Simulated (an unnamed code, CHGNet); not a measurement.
ZrSiO4 (I4₁/amd, No. 141): properties by level of theory

```csv
level (code),lattice parameter a (Å),c axis length (Å)
CHGNet-r²SCAN (CHGNet),6.610,6.006
LDA (unnamed code),6.562,5.935
PBE (unnamed code),6.678,6.024
PBEsol (unnamed code),6.616,5.977
r²SCAN (unnamed code),6.624,5.989
r²SCAN+rVV10 (unnamed code),6.607,5.984
```

The unnamed code's density-functional and Hartree–Fock values are scalar-relativistic unless marked +SOC, with PAW data made under PBE.

Static lattice: no zero-point or thermal effects.

The unnamed code is a quantum-chemistry and plane-wave program.
